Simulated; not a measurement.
## Fluorite HfO2 (high-temperature phase): electronic dielectric constant ε∞ by level of theory

No measured value is used here.

| level (code) | value | cell (Å³/atom) |
|---|---|---|
| LDA | 5.39 | 10.42 |
| LDA+SOC | 5.39 | 10.41 |
| BLYP | 5.24 | 11.33 |
| PBE | 5.30 | 11.04 |
| PBE+SOC | 5.30 | 11.03 |
| PBEsol | 5.38 | 10.69 |
| PBEsol+SOC | 5.37 | 10.68 |
| revPBE | 5.28 | 11.21 |
| RPBE | 5.27 | 11.27 |
| PBE-D3(BJ) | 5.29 | 10.88 |
| r²SCAN | (withheld) | 10.78 |

Question: What belongs in the gaps?

Answer: 
- r²SCAN, value: 4.91

Density-functional levels without +SOC have no spin–orbit coupling. LDA, LDA+SOC, BLYP, PBE, PBE+SOC, PBEsol, PBEsol+SOC, revPBE, RPBE, PBE-D3(BJ), r²SCAN: symmetry holds this phase in the static calculation, where it need not be a minimum. Each level is taken at its own relaxed cell. Cutoffs differ between the levels. The program's density-functional and Hartree–Fock values are scalar-relativistic unless marked +SOC, with PAW data made under PBE.
